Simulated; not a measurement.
A structure of (Sr,Ca)3SnO alloy cell Ca9Sn4Sr3O4 (antiperovskite start) off equilibrium:

```
CELL_PARAMETERS angstrom
      4.92257     4.94510     4.93190
     -4.92257     4.94510    -4.93190
     -4.92257     4.94510     4.93190
ATOMIC_POSITIONS crystal
  Sr 0.25066 0.24751 0.50315
  Sr 0.25066 0.75381 0.99685
  Ca 0.74979 0.25390 0.99589
  Ca 0.74979 0.74568 0.50411
  Ca 0.25128 0.50418 0.74425
  Ca 0.25128 0.99553 0.25291
  Ca 0.74844 0.50418 0.24709
  Ca 0.74844 0.99553 0.75574
  Ca 0.50792 0.75792 0.25000
  Ca 0.50836 0.25836 0.75000
  Ca 0.99220 0.74220 0.75000
  Sr 0.99390 0.24390 0.25000
  Sn 0.99607 0.50145 0.50538
  Sn 0.99481 0.99700 0.00218
  Sn 0.50683 0.50145 0.99462
  Sn 0.49918 0.99700 0.49782
  O  0.50913 0.50989 0.49924
  O  0.50913 0.00837 0.00076
  O  0.99106 0.50026 0.99080
  O  0.99106 0.98186 0.50920
```

Method: PBE (plane waves to 420 eV, PAW). No spin–orbit coupling. Its k-point mesh 3×3×3, Fermi–Dirac width 0.01 eV.

Problem. What forces act on the atoms (eV/Å, in the order given), and what is the pressure?

Solution. 
| atom | Fx | Fy | Fz |
|---|---|---|---|
| Sr1 | 0.000 | -0.033 | 0.020 |
| Sr2 | 0.000 | -0.033 | -0.020 |
| Ca3 | 0.000 | 0.014 | 0.023 |
| Ca4 | 0.000 | 0.014 | -0.023 |
| Ca5 | -0.041 | 0.011 | -0.015 |
| Ca6 | -0.041 | 0.011 | 0.015 |
| Ca7 | 0.041 | 0.011 | -0.015 |
| Ca8 | 0.041 | 0.011 | 0.015 |
| Ca9 | 0.000 | 0.052 | 0.000 |
| Ca10 | 0.000 | 0.002 | 0.000 |
| Ca11 | 0.000 | 0.010 | 0.000 |
| Sr12 | 0.000 | -0.024 | 0.000 |
| Sn13 | 0.156 | -0.066 | 0.000 |
| Sn14 | 0.062 | 0.065 | 0.000 |
| Sn15 | -0.156 | -0.066 | 0.000 |
| Sn16 | -0.062 | 0.065 | 0.000 |
| O17 | 0.000 | -0.100 | 0.030 |
| O18 | 0.000 | -0.100 | -0.030 |
| O19 | 0.000 | 0.078 | 0.091 |
| O20 | 0.000 | 0.078 | -0.091 |

Pressure: -0.07 GPa.
